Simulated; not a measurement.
Start from BN (space group P6_3/mmc, No. 194; a = 2.5005 Å, c = 6.4117 Å; layered, stacked along the Cartesian z axis). Axes: x lies along a and z along c of the hexagonal cell.

Level of theory: PBEsol-D3(BJ), PAW, 420 eV (spin-orbit coupling left out).

Strains are applied to the cell and any free atomic positions relax; under biaxial strain the out-of-plane vector relaxes too.

One change was made to it. Results:

The band gap drops by 0.156 eV, from 4.08 eV to 3.93 eV; the gap stays indirect, from a valence-band top near K to the conduction-band bottom at M; the smallest direct gap decreases by 0.235 eV, from 4.49 eV to 4.25 eV.

**Question.** What was done to the base?
A) biaxial strain +1.80 %, plane normal [001], relaxed out of plane
B) biaxial strain +3.00 %, plane normal [001], relaxed out of plane
C) biaxial strain +0.60 %, plane normal [001], relaxed out of plane

**Answer.** B, biaxial strain +3.00 %, plane normal [001], relaxed out of plane. For comparison, the band gap in the other runs: biaxial strain +0.60 %, plane normal [001], relaxed out of plane gives 4.05 eV; biaxial strain +1.80 %, plane normal [001], relaxed out of plane gives 3.99 eV.

Stability against distortions was not tested.
